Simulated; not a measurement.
Worked example: self-consistent single point of Ti3SiC2 (P6_3/mmc, 12 atoms in the cell) in the unnamed code.

Computed with PBE-D4, PAW files (plane waves; the unnamed code).

```xyz
12
Lattice="3.1245 0.0000 0.0000 -1.5622 2.7059 0.0000 0.0000 0.0000 18.0096" Properties=species:S:1:pos:R:3 pbc="T T T"
Ti     1.5622     0.9020     6.5721
Ti     0.0000     1.8039    11.4375
Ti     0.0000     1.8039    15.5768
Ti     1.5622     0.9020     2.4327
Ti     0.0000     0.0000     9.0048
Ti     0.0000     0.0000     0.0000
Si     0.0000     0.0000    13.5072
Si     0.0000     0.0000     4.5024
C      0.0000     1.8039     7.6993
C      1.5622     0.9020    10.3103
C      1.5622     0.9020    16.7041
C      0.0000     1.8039     1.3055
```

Reference input (self-consistent single point, DFT, PBE, plane waves, PAW files): basis.ecutwfc = 420 eV; kpoints.mp_grid.grid = 8 8 2; hamiltonian.xc = pbe; hamiltonian.pseudopotentials = {kind: paw} (the program's default PAW files); scf.occupations.method = methfessel_paxton; scf.occupations.width = 0.272 eV. This run's input differs from it in these lines:

```diff
@@ -26,2 +26,3 @@
   xc: pbe
+  dispersion: d4
   pseudopotentials:
```

Output (repeated stretches shortened):

```
SCF iter   1: F=—  HF=-17291.257530 eV  |F-HF|=—  |Δ(HF+E_count)|=         —  Δρ=1.01e-1  dr2=2.28e1  ethr=3.10e-3  ⟨swp⟩=5.0  Hψ=3929  notcnv=0
all-band conjugate gradients solve this SCF's bands
preconditioner: auto → Kerker (q_TF=auto, 2.526 Å⁻¹)
SCF iter   2: F=—  HF=-17286.989256 eV  |F-HF|=—  |Δ(HF+E_count)|=    4.27e0  S|Δr|=    0.00e0  Δρ=3.14e-2  dr2=2.50e0  ethr=3.10e-3  ⟨swp⟩=2.8  Hψ=2198  notcnv=0  defer=52
   [... lines left out ...]
SCF iter   7: F=—  HF=-17286.500277 eV  |F-HF|=—  |Δ(HF+E_count)|=   9.45e-6  S|Δr|=    0.00e0  Δρ=5.98e-5  dr2=1.09e-5  ethr=2.39e-7  ⟨swp⟩=1.8  Hψ=1200  notcnv=0  defer=41
SCF iter   8: F=—  HF=-17286.500083 eV  |F-HF|=—  |Δ(HF+E_count)|=   1.93e-4  S|Δr|=    0.00e0  Δρ=1.81e-5  dr2=7.71e-7  ethr=1.14e-8  ⟨swp⟩=2.1  Hψ=1602  notcnv=0  defer=41
SCF iter   9: F=-17286.500083 eV  HF=-17286.500083 eV  |F-HF|=2.39e-8  |Δ(HF+E_count)|=   8.58e-8  S|Δr|=    0.00e0  Δρ=4.30e-6  dr2=3.63e-8  ethr=1.04e-10  ⟨swp⟩=11.5  Hψ=5201  notcnv=0
SCF 1 converged in 9 iterations: F = -17286.500083 eV  dr2 = 3.63e-8
Stability not checked (fill_not_monotonic)
Free energy (F): -17286.500083 eV
Internal energy: -17286.461819 eV  (E = F + TS)
E sigma→0 (E₀):  -17286.490517 eV
Entropy (-TS):   -0.038264 eV (-3.189 meV/atom)
Fermi energy:    12.814932 eV
--- Forces (eV/Å), atoms counted from 1 ---
  atom   1  Ti     0.00000000     0.00000000     0.38698393
  atom   2  Ti    -0.00000000    -0.00000000    -0.38698393
  atom   3  Ti    -0.00000000    -0.00000000     0.38698393
  atom   4  Ti    -0.00000000     0.00000000    -0.38698393
   [... lines left out ...]
  atom  12  C     -0.00000000    -0.00000000     0.04738061
--- Stress (GPa, compression-positive) ---
      -12.340702       0.000000       0.000000
        0.000000     -12.340702      -0.000000
        0.000000      -0.000000     -13.118392
  P = ⅓ Tr σ = -12.5999 GPa (-125.999 kbar)
  The stress holds the Pulay correction. Without it, at fixed plane waves, as pw.x and ABINIT print it: P = -12.7311 GPa
```

The run converged in 9 iterations. Against the reference run the pressure goes from -8.92 to -12.60 GPa and the largest force goes from 0.354 to 0.387 eV/Å.

The starting cell comes from a database of computed structures (which also holds hypothetical and non-ambient phases and stackings), without a prior relaxation at this level. Its lattice was rescaled by a random factor within 2.5 % of one. Spin polarisation is off. With a pressure of about -13 GPa the cell is away from its equilibrium volume at this level. The unnamed code's pressure includes its estimate of the finite-basis (Pulay) stress.

Keys are those of the unnamed code.
